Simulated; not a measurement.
## Variants of one calculation on a (101) slab of BaTiO3 (cut from a parent of space group no. 221; 15 atoms in the cell)

```
BaTiO3
1.0
    4.00768     0.00000     0.00000
    0.00000     5.66772     0.00000
    0.00000     0.00000    19.08460
Ba Ti O
3 3 9
Cartesian
  1.97155   1.51545   7.39040
  2.01864   4.47625  10.28439
  2.09286   1.56610  13.22091
  0.00588   4.52076   7.34936
  0.05686   1.73133  10.20343
 -0.08411   4.42969  13.01341
 -0.12851   0.23944   5.92920
  2.02491   4.25823   7.29747
 -0.01516   3.04751   6.09562
  0.01553   2.94680   8.89050
  2.06353   1.60162  10.17644
 -0.05079   0.11321   8.81556
 -0.07590   0.14443  11.74491
  2.07031   4.47528  13.14490
  0.05744   3.04267  11.70355
```

Base run A: the program with PBEsol, PAW files made with PBE, self-consistent single point.

Its settings: kpoints.mp_grid.grid = 3 2 1; hamiltonian.xc = pbesol; hamiltonian.pseudopotentials = {kind: paw} (the program's default PAW files); scf.occupations.method = cold; scf.occupations.width = 0.05 eV.

The starting cell comes from a database of computed structures (which also holds hypothetical and non-ambient phases and stackings), without a prior relaxation at this level. The slab is cut from that crystal, and its faces are unrelaxed. Its atoms were displaced at random. Spin polarisation is off, so a magnetic state, if there is one, cannot be reached. The two faces of this cut differ, and no dipole correction was used. In the base run, forces exceed 1 eV/Å. Without a gap this mesh is coarse (it stands for a supercell whose shortest in-plane vector is 11 Å).

ΔF is the free energy per atom less that of run A. A dash stands where there is no value to compare (another energy zero or no entropy term, no result, no spin, no clean gap, or a mesh too coarse for one). Total energies depend on the potentials, the functional and any Hubbard or dispersion term, so they are compared only between runs that share all of them.

These are the values that this program gave, and no reference: magnetic slabs can end in a higher state.

Runs:
- B: scf.convergence.dr2_threshold: default (1e-07 eV) → 0.01 eV
- C: scf.occupations.width: 0.05 eV → 0.2 eV
- D: kpoints.mp_grid.grid: 3 2 1 → 7 5 1
- E: vacuum of 5 angstrom (first run: 12 Å)
- F: crystal.symmetry.detect: default → false
- G: parallel starting moments; magnetization.spin_polarized: default → true
- H: hamiltonian.dispersion: default → d3bjatm [PBEsol-D3BJ-ATM]
- I: scf.mixing.algorithm: default (the program chose MSR1) → msr1
- J: basis.precision: default → f64

```
run  ΔF (meV/atom)  largest force (eV/Å)  k-points
---  -------------  --------------------  --------
A             0.00                 4.709         4
B             0.12                 4.750         4
C             -2.7                 4.815         4
D            -1.63                 4.964        18
E            -46.1                 4.645         4
F             0.00                 4.709         4
G            -26.8                 4.681         4
H                –                 4.625         4
I             0.00                 4.709         4
J             0.00                 4.709         4
```

Run H against A: The largest force goes from 4.709 to 4.625 eV/Å.

Run J against A: The free energy hardly moves (within 1 meV/atom) and the largest force stays at 4.709 eV/Å.

Keys are those of the program.
